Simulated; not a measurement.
# SnO, response to strain and stress

The reference is SnO in the litharge type structure (space group P4/nmm, No. 129; layered, stacked along the Cartesian z axis).

```xyz
4
Lattice="3.8362 0.0000 0.0000 0.0000 3.8362 0.0000 0.0000 0.0000 4.7574" Properties=species:S:1:pos:R:3 pbc="T T T"
Sn     1.9181     0.0000     1.1581
Sn     0.0000     1.9181     3.5993
O      0.0000     0.0000     0.0000
O      1.9181     1.9181     0.0000
```

Cartesian axes are those of the cell as printed.

Strains are applied to the cell and any free atomic positions relax; under biaxial strain the out-of-plane vector relaxes too; under stress the whole cell relaxes.

All numbers come from PBE-D3(BJ), PAW, 420 eV (no spin-orbit coupling), earlier PAW set.

Problem. Only one of these has a band gap. Which?
A) strain tensor (xx, yy, zz, yz, xz, xy) = (−0.84, +0.65, +0.56, +0.40, −0.15, −1.83) %
B) isotropic strain +1.19 %
C) biaxial strain −1.36 %, plane normal [001], relaxed out of plane
D) uniaxial stress, 1 GPa compression along x

Solution. B, isotropic strain +1.19 %. Computed: uniaxial stress, 1 GPa compression along x: zero; biaxial strain −1.36 %, plane normal [001], relaxed out of plane: zero; strain tensor (xx, yy, zz, yz, xz, xy) = (−0.84, +0.65, +0.56, +0.40, −0.15, −1.83) %: zero; isotropic strain +1.19 %: 0.27 eV

Beyond what the load breaks, stability against distortions was not tested. All final runs are without spin polarisation. A zero or small gap of SnO can be the functional's error rather than a property of the material.
